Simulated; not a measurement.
Antiferromagnetic (type II) rock-salt FeO, treated with RPBE (PAW).

Run with plane-wave cutoff 520 eV, 14×14×14 k mesh, Fermi–Dirac smearing 0.01 eV, spin-polarised with opposed moments, scalar-relativistic PAW data made under PBE.

Energies at three volumes about the minimum:

```
V (Å³/atom)  E − E_lowest (meV/atom)
-----------  -----------------------
9.846                           2.02
10.047                          0.00
10.248                          1.89
```

Fit a parabola by hand: where is the minimum, and what is the bulk modulus?

Slopes: (0.00 − 2.02)/(10.047 − 9.846) = -10.050 and (1.89 − 0.00)/(10.248 − 10.047) = 9.403 meV/Å³. Curvature E″ = 2 × (9.403 − (-10.050))/(10.248 − 9.846) = 96.781 meV/Å⁶. From the middle of the first interval, the slope vanishes at V0 = 9.9465 − (-10.050)/96.781 = 10.050 Å³/atom. B = V0 E″ = 10.050 × 96.781 meV/Å³ × 0.1602 GPa per meV/Å³ = 156 GPa. The full Birch–Murnaghan fit to all volumes gives V0 = 10.047 Å³/atom and B0 = 155 GPa.

Shape and atoms are relaxed at each volume.

Measured, for comparison: bulk modulus 179 ± 1 GPa (300 K, copied from a table, unchecked, parameter at 300 K and zero pressure of a thermodynamic fit to measurements, isothermal; as tabulated in BurnMan's mineral tables); equilibrium volume per atom 10.18 Å³/atom (temperature not stated, extrapolated to stoichiometric FeO, cubic cell; as tabulated in Kolorenč and Mitas (2008), arXiv:0712.3610). Computed (rounded) less measured: bulk modulus not scored (unchecked), equilibrium volume per atom -1.3 %.

Note: the gap of the solid is closed in this run; this level leaves the solid without a gap, although one is measured; the bulk modulus comes from volumes at which shape and atoms were relaxed.

The program is a code for electronic structure.
